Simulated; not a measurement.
Start of a relaxation of (AlP)6/(GaAs)6 wurtzite (0001) superlattice on AlP (AlP and GaAs held in this type, which need not be the stable form):

```yaml
crystal:
  lattice:
    - [3.88779, 0.00000, 0.00000]
    - [-1.94390, 3.36693, 0.00000]
    - [0.00000, 0.00000, 39.71603]
  atoms:
    - { symbol: Al, position: [0.33333, 0.66667, 0.00000] }
    - { symbol: P, position: [0.33333, 0.66667, 0.06042] }
    - { symbol: Al, position: [0.66667, 0.33333, 0.08035] }
    - { symbol: P, position: [0.66667, 0.33333, 0.14077] }
    - { symbol: Al, position: [0.33333, 0.66667, 0.16069] }
    - { symbol: P, position: [0.33333, 0.66667, 0.22111] }
    - { symbol: Al, position: [0.66667, 0.33333, 0.24104] }
    - { symbol: P, position: [0.66667, 0.33333, 0.30146] }
    - { symbol: Al, position: [0.33333, 0.66667, 0.32138] }
    - { symbol: P, position: [0.33333, 0.66667, 0.38180] }
    - { symbol: Al, position: [0.66667, 0.33333, 0.40173] }
    - { symbol: P, position: [0.66667, 0.33333, 0.46215] }
    - { symbol: Ga, position: [0.33333, 0.66667, 0.48282] }
    - { symbol: As, position: [0.33333, 0.66667, 0.54773] }
    - { symbol: Ga, position: [0.66667, 0.33333, 0.56914] }
    - { symbol: As, position: [0.66667, 0.33333, 0.63405] }
    - { symbol: Ga, position: [0.33333, 0.66667, 0.65546] }
    - { symbol: As, position: [0.33333, 0.66667, 0.72037] }
    - { symbol: Ga, position: [0.66667, 0.33333, 0.74178] }
    - { symbol: As, position: [0.66667, 0.33333, 0.80669] }
    - { symbol: Ga, position: [0.33333, 0.66667, 0.82810] }
    - { symbol: As, position: [0.33333, 0.66667, 0.89301] }
    - { symbol: Ga, position: [0.66667, 0.33333, 0.91442] }
    - { symbol: As, position: [0.66667, 0.33333, 0.97933] }
```

Calculation: PBE (plane waves to 420 eV, PAW). Scalar-relativistic, without spin–orbit coupling. Its k-point mesh 9×9×1, Fermi–Dirac width 0.01 eV.

Held fixed: cell quantities a, b, angles; free forces relaxed under 0.02 eV/Å.

Question: What does it relax into, and how much energy is released?

Answer: The energy falls by 0.189 eV, and the end has space group P3m1, which the start had and the run cannot lower.

```yaml
crystal:
  lattice:
    - [3.88779, 0.00000, 0.00000]
    - [-1.94390, 3.36693, 0.00000]
    - [0.00000, 0.00000, 39.46893]
  atoms:
    - { symbol: Al, position: [0.33333, 0.66667, 0.99928] }
    - { symbol: P, position: [0.33333, 0.66667, 0.05985] }
    - { symbol: Al, position: [0.66667, 0.33333, 0.08005] }
    - { symbol: P, position: [0.66667, 0.33333, 0.14068] }
    - { symbol: Al, position: [0.33333, 0.66667, 0.16092] }
    - { symbol: P, position: [0.33333, 0.66667, 0.22154] }
    - { symbol: Al, position: [0.66667, 0.33333, 0.24177] }
    - { symbol: P, position: [0.66667, 0.33333, 0.30240] }
    - { symbol: Al, position: [0.33333, 0.66667, 0.32263] }
    - { symbol: P, position: [0.33333, 0.66667, 0.38325] }
    - { symbol: Al, position: [0.66667, 0.33333, 0.40343] }
    - { symbol: P, position: [0.66667, 0.33333, 0.46409] }
    - { symbol: Ga, position: [0.33333, 0.66667, 0.48444] }
    - { symbol: As, position: [0.33333, 0.66667, 0.54740] }
    - { symbol: Ga, position: [0.66667, 0.33333, 0.57036] }
    - { symbol: As, position: [0.66667, 0.33333, 0.63319] }
    - { symbol: Ga, position: [0.33333, 0.66667, 0.65617] }
    - { symbol: As, position: [0.33333, 0.66667, 0.71902] }
    - { symbol: Ga, position: [0.66667, 0.33333, 0.74200] }
    - { symbol: As, position: [0.66667, 0.33333, 0.80485] }
    - { symbol: Ga, position: [0.33333, 0.66667, 0.82783] }
    - { symbol: As, position: [0.33333, 0.66667, 0.89066] }
    - { symbol: Ga, position: [0.66667, 0.33333, 0.91363] }
    - { symbol: As, position: [0.66667, 0.33333, 0.97638] }
```
